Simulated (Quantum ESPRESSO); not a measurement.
Troubleshooting Quantum ESPRESSO: a failed run on PbTiO3 (Pm-3m, 5 atoms in the cell). The aim is a self-consistent single point with DFT, PBE, plane waves, SSSP 1.1.2 efficiency (PBE) pseudopotentials.

Cell that was meant: a = 3.9521 Å, b = 3.9521 Å, c = 3.9521 Å, α = 90.00°, β = 90.00°, γ = 90.00°.

Part of the input:

```fortran
&control
  calculation = 'static',
  outdir = './out',
  pseudo_dir = './',
  tprnfor = .true.,
```

Output, abridged:

```
     This program is part of the open-source Quantum ESPRESSO suite
     for quantum simulation of materials; please cite

 %%%%%%%%%%%%%%%%%%%%%%%%%%%%%%%%%%%%%%%%%%%%%%%%%%%%%%%%%%%%%%%%%%%%%%%%%%%%%%
     Error in routine  control_checkin (1):
      calculation "static" not allowed
 %%%%%%%%%%%%%%%%%%%%%%%%%%%%%%%%%%%%%%%%%%%%%%%%%%%%%%%%%%%%%%%%%%%%%%%%%%%%%%

     stopping ...
```

Problem. From the messages shown, name the fault and mend the input.

Solution. The fault is a value that the program does not know. The key takes a closed list of words, and names differ between codes. To fix it, use one of the words that the key accepts. The program stopped before any SCF iteration.

The sound input it was made from differs as follows (other fixes are possible):
```diff
-  calculation = 'static',
+  calculation = 'scf',
```

With that input, the run converged in 28 iterations: free energy E − TS -15173.2226 eV; top of the valence band (on the code's own zero) 10.83 eV; gap on the k-point mesh 1.65 eV; pressure 1.76 GPa (DFT, PBE, plane waves, SSSP 1.1.2 efficiency (PBE) pseudopotentials).

On the sound input: the starting cell has typed, rounded lattice constants, without a prior relaxation at this level. Its lattice was rescaled by a random factor within 2.5 % of one. Spin-orbit coupling is off.
